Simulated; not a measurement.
Levels about the gap of amorphous titania (Ti48O96) (144 atoms in a cell of 1866 Å³, 3.41 g/cm³; zone centre alone, so wide bands show as single levels with stretches between that a denser mesh fills), at the geometry that PBE relaxed, where it gives 2.1 GPa on a denser mesh. The participation number counts the atoms over which a state spreads; weights are charges in smoothed Voronoi cells. The levels come from a single point, so bond lengths are those of that geometry. Method of the levels: PBE, scalar-relativistic without spin-orbit coupling. Sampling: the zone centre alone; Fermi-Dirac width 0.02 eV; no spin polarisation. At PBE the levels at both edges of the gap lie 2.65 eV apart at the zone centre, and each spreads over fewer atoms than the other levels listed on its side of the gap.

A CHGNet melt-quench gave the starting glass, which DFT then relaxed. O atoms were pushed apart under 1.9 Å during the dynamics, to hinder bonds among them. The hot cell started wider than the set density and was brought back towards it in steps. It is the lowest in DFT energy of 4 quenches. It is a model cell: composition and starting density were chosen by hand, and all elements were melted together. No dispersion term was used. Its density started from a set value of 3.41 and ended at 3.41 g/cm³. The quench (nominally 240 K/ps over its main leg) was far faster than any real one, so the model tends to hold more defects than a real film. A cell of this size samples the disorder only roughly. The volume was held where the preparation left it and the shape relaxed, at a PBE pressure of 2.1 GPa. Stress components on the final sampling reach 2.1 GPa.

| E - E(highest filled), eV | filling | participation number | largest on | weight O | weight Ti |
|---|---|---|---|---|---|
| -0.29 | filled | 26.4 | O, 3 neighbours | 0.93 | 0.07 |
| -0.26 | filled | 27.3 | O, 4 neighbours | 0.93 | 0.07 |
| -0.24 | filled | 16.2 | O, 3 neighbours | 0.93 | 0.07 |
| -0.21 | filled | 11.3 | O, 3 neighbours | 0.93 | 0.07 |
| -0.17 | filled | 27.0 | O, 2 neighbours | 0.93 | 0.07 |
| -0.13 | filled | 22.4 | O, 2 neighbours | 0.94 | 0.06 |
| 0.00 | filled | 6.3 | O, 3 neighbours | 0.93 | 0.07 |
| 2.65 | empty | 11.0 | Ti, 6 neighbours | 0.19 | 0.81 |
| 2.71 | empty | 17.4 | Ti, 6 neighbours | 0.19 | 0.81 |
| 2.72 | empty | 23.3 | Ti, 6 neighbours | 0.20 | 0.80 |
| 2.75 | empty | 14.2 | Ti, 6 neighbours | 0.19 | 0.81 |
| 2.78 | empty | 23.5 | Ti, 6 neighbours | 0.20 | 0.80 |
| 2.79 | empty | 20.9 | Ti, 6 neighbours | 0.19 | 0.81 |
| 2.85 | empty | 20.0 | Ti, 6 neighbours | 0.18 | 0.82 |

Most localised among these is the filled level at +0.00 eV, on a O atom, which has 3 neighbours (Ti 1.80 Å, Ti 2.06 Å, Ti 2.38 Å).
